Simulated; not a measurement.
## Ladder of methods for the magnetic moment of B20 (FeSi-type) MnSi

Reference value: 0.4 μB (measured, temperature not stated, ordered moment per Mn, long-wavelength helimagnet; as tabulated in Jeong and Pickett (2004), arXiv:cond-mat/0403442).

| level (code) | value (μB) | cell (Å³/atom) |
|---|---|---|
| LDA | [?] | 10.85 |
| BLYP | [?] | 11.85 |
| PBE | 0.98 | 11.52 |
| PBEsol | 0.90 | 11.17 |
| RPBE | 1.02 | 11.85 |
| r²SCAN | 2.19 | 11.83 |
| HSE06 | 1.16 | 11.17 |
| PBE0 | 1.16 | 11.14 |

Question: Some entries are withheld; supply them.

Answer: 
- LDA, value (μB): 0.64
- BLYP, value (μB): 0.99

Differences against the reference: LDA +0.24 μB, BLYP +0.59 μB, PBE +0.58 μB, PBEsol +0.50 μB, RPBE +0.62 μB, r²SCAN +1.79 μB, HSE06 +0.76 μB, PBE0 +0.76 μB.

Closest of the ranked levels: LDA (+0.24 μB). Among them r²SCAN (+1.79 μB) misses by most. All 8 levels lie above the reference. The small measured moment is well established and all rows are for the same B20 phase, so r²SCAN's very large miss lies with the level or with the magnetic state it reached.

Computed moments are spin moments: for ferromagnetic elements the cell's total per atom, else within a sphere about the site; measured ones can hold an orbital part. Other magnetic orders were not compared. Spin-polarised runs: LDA (parallel moments), BLYP (parallel moments), PBE (parallel moments), PBEsol (parallel moments), RPBE (parallel moments), r²SCAN (parallel moments), HSE06 (parallel moments), PBE0 (parallel moments). Values are at the level's own relaxed cell; BLYP at the measured cell (atoms relaxed with PBEsol); RPBE at the measured cell (atoms relaxed with PBEsol). Cutoffs and k meshes differ between the levels. The program's density-functional and Hartree–Fock values are scalar-relativistic unless marked +SOC, with PAW data made under PBE.

Differences are worked out from the printed values.
